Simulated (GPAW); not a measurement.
# Several settings converged on a (001) slab of KCl (cut from a parent of space group no. 225; 4 atoms in the cell)

```
KCl
1.0
    4.43436     0.00000     0.00000
   -4.43436     4.43436     0.00000
    0.00000     0.00000    17.13550
Cl K
2 2
Direct
  0.00000   0.50000   0.59149
  0.00000   0.00000   0.40851
  0.00000   0.00000   0.59149
  0.00000   0.50000   0.40851
```

Base method: PBE, GPAW PAW datasets PBE (gpaw-data 1.0.1) (plane waves; GPAW).

Base settings: mode = pw; ecut = 550 eV; xc = PBE; kpts = 4 4 1; mesh shift (steps) = 0 0 0; occupations.name = fermi-dirac; occupations.width = 0.02 eV; nbands = -12; convergence.forces = 0.001 eV/Å; symmetry.symmorphic = false.

The count of work is k-points × plane waves × bands × iterations; it is no time. Core times come from one kind of shared machine, to one figure; runs under 30 s give none.

**The vacuum**

Moved along: nbands, convergence.bands.

The mesh stays at the base's, so the ladder's end is converged at best in this setting alone.

Only quantities that move along the ladder and can be compared are tabulated.

| vacuum between outermost atoms (Å) | free energy less the last step's (meV/atom) | largest difference of a force vector from the last step's (eV/Å) | count of work / last | core time / last (rough) |
|---|---|---|---|---|
| 3.0 | 89.33 | 0.230 | 0.16 | 0.2 |
| 5.0 | 0.67 | 0.029 | 0.26 | 0.4 |
| 7.0 | 0.17 | 0.001 | 0.29 | 0.4 |
| 10.0 | 0.06 | 0.001 | 0.34 | 0.3 |
| 14.0 | 0.06 | 0.001 | 0.46 | 0.6 |
| 20.0 | 0.03 | 0.002 | 0.56 | 0.5 |
| 30.0 | 0.00 | 0.000 | 1.0 | 1 |

The mesh keeps one k-point along the surface normal, which is too few for the shortest cells. At 3.0 Å the slabs are stacked nearly as in the bulk, which should lower the energy, so the positive difference there comes from the mesh and isn't the slabs' interaction. At 5.0 Å the two effects can still partly cancel.

Smallest vacuum between outermost atoms (Å) that holds the forces within 0.01 eV/Å of the last step, with all finer ones: 7.0, at 0.29 of the last step's count of work and about 0.4 of the last step's time; the step before is off by 0.029 eV/Å.

Smallest vacuum between outermost atoms (Å) that holds the free energy within 1 meV/atom of the last step, with all finer ones: 5.0, at 0.26 of the last step's count of work and about 0.4 of the last step's time; the step before is off by 89 meV/atom.

**The k-point mesh**

Moved along: nbands, convergence.bands.

Only quantities that move along the ladder and can be compared are tabulated.

```csv
kpts,free energy less the last step's (meV/atom),largest difference of a force vector from the last step's (eV/Å),count of work / last,core time / last (rough)
2 2 1,15.13,0.008,0.027,0.05
4 4 1,0.06,0.001,0.064,0.1
5 5 1,-0.01,0.000,0.092,0.1
7 7 1,0.00,0.000,0.16,0.2
9 9 1,0.00,0.001,0.25,0.2
10 10 1,0.00,0.001,0.25,0.3
14 14 1,0.00,0.001,0.51,0.6
20 20 1,0.00,0.000,1.0,1
```

Coarsest kpts that holds the free energy within 5 meV/atom of the last step, with all finer ones: 4 4 1, at 0.064 of the last step's count of work and about 0.1 of the last step's time; the step before is off by 15 meV/atom.

Coarsest kpts that holds the forces within 0.005 eV/Å of the last step, with all finer ones: 4 4 1, at 0.064 of the last step's count of work and about 0.1 of the last step's time; the step before is off by 0.008 eV/Å.

**The plane-wave cutoff**

Moved along: nbands, convergence.bands.

The mesh stays at the base's, so the ladder's end is converged at best in this setting alone.

Only quantities that move along the ladder and can be compared are tabulated.

| ecut | free energy less the last step's (meV/atom) | count of work / last | core time / last (rough) |
|---|---|---|---|
| 275 eV | 217.55 | 0.13 | 0.2 |
| 330 eV | 113.94 | 0.17 | 0.2 |
| 385 eV | 53.72 | 0.26 | 0.4 |
| 470 eV | 15.38 | 0.33 | 0.3 |
| 550 eV | 5.66 | 0.36 | 0.5 |
| 660 eV | 2.21 | 0.49 | 0.7 |
| 1100 eV | 0.00 | 1.0 | 1 |

State of the free energy at the end of the ladder: still drifting one way, by 5.7 meV/atom over the last two steps, so the last step is no safe reference.

On the base run: the starting cell has typed, rounded lattice constants, without a prior relaxation at this level. The slab is cut from that crystal, and its faces are unrelaxed. Its lattice was rescaled by up to half a per cent. Spin polarisation is off, which suits this closed-shell ionic slab.

Left out of this page: 1 run of the series outside the window shown, repeating another row's setting, or not comparable.
